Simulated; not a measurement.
Starting structure for CO on the 1x1 (101) surface of anatase TiO2 (cut with top plane O), one in a 2x1 cell, started at the site 'top O'.

Host crystal: anatase TiO2, with a band gap (PBE, scalar-relativistic without spin-orbit coupling).

```
CELL_PARAMETERS angstrom
      7.59752     0.00000     0.00000
      1.89938     5.20899     0.00000
      0.00000     0.00000    28.50000
ATOMIC_POSITIONS crystal
  O  0.14089 0.43645 0.33526
  O  0.64089 0.43645 0.33526
  Ti 0.06428 0.74287 0.36727
  Ti 0.56428 0.74287 0.36727
  O  0.28898 0.84409 0.35911
  O  0.78898 0.84409 0.35911
  O  0.46828 0.12690 0.38395
  O  0.96828 0.12690 0.38395
  Ti 0.19890 0.20438 0.38398
  Ti 0.69890 0.20438 0.38398
  O  0.11103 0.55589 0.41952
  O  0.61103 0.55589 0.41952
  O  0.21927 0.12291 0.45736
  O  0.71927 0.12291 0.45736
  Ti 0.13521 0.45918 0.48977
  Ti 0.63521 0.45918 0.48977
  O  0.36508 0.53967 0.49123
  O  0.86508 0.53967 0.49123
  O  0.04246 0.83018 0.50877
  O  0.54246 0.83018 0.50877
  Ti 0.27233 0.91067 0.51023
  Ti 0.77233 0.91067 0.51023
  O  0.18826 0.24694 0.54264
  O  0.68826 0.24694 0.54264
  O  0.29651 0.81396 0.58048
  O  0.79651 0.81396 0.58048
  Ti 0.20863 0.16547 0.61602
  Ti 0.70863 0.16547 0.61602
  O  0.43926 0.24295 0.61605
  O  0.93926 0.24295 0.61605
  O  0.11856 0.52576 0.64089
  O  0.61856 0.52576 0.64089
  Ti 0.34325 0.62698 0.63273
  Ti 0.84325 0.62698 0.63273
  O  0.26665 0.93341 0.66474
  O  0.76665 0.93341 0.66474
  C  0.26665 0.93341 0.72650
  O  0.26665 0.93341 0.76685
```

The numbers are results of PBE with D3(BJ) dispersion (plane waves to 420 eV, PAW), not measurements.

Slab: 38 atoms, 9.4 Å thick at the start under the adsorbate (thin: gaps and levels are the slab's own); k 3x4x1, smearing 0.01 eV, dipole-corrected; 14 atoms held, the rest relaxed; no symmetry held; no spin, no spin-orbit, no U. Held atoms (counted from 1): 1, 2, 3, 4, 5, 6, 7, 8, 9, 10, 11, 12, 13, 14.

Task: Which atoms move most when this structure relaxes, how far, and what energy is gained?

Result: the energy falls by 2.88 eV. At the end it is bonded to Ti. In D3-corrected PBE it is, or lies within 0.03 eV of, the lowest of the starts that converged. Moves over a fifth of the largest (Å, atoms counted from 1):

```json
[
 {"atom": "O38", "Δx": "-0.02", "Δy": "-3.11", "Δz": "-0.47"},
 {"atom": "C37", "Δx": "-0.01", "Δy": "-2.63", "Δz": "-0.35"}
]
```

Path of the relaxation:

```json
[
 {"step": "1", "E − E_final (eV)": "2.885", "largest force component (eV/Å)": "6.470"},
 {"step": "6", "E − E_final (eV)": "0.452", "largest force component (eV/Å)": "2.334"},
 {"step": "10", "E − E_final (eV)": "0.290", "largest force component (eV/Å)": "0.594"},
 {"step": "15", "E − E_final (eV)": "0.235", "largest force component (eV/Å)": "0.197"},
 {"step": "19", "E − E_final (eV)": "0.110", "largest force component (eV/Å)": "0.499"},
 {"step": "24", "E − E_final (eV)": "0.026", "largest force component (eV/Å)": "0.209"},
 {"step": "28", "E − E_final (eV)": "0.005", "largest force component (eV/Å)": "0.041"},
 {"step": "34", "E − E_final (eV)": "0.000", "largest force component (eV/Å)": "0.005"}
]
```
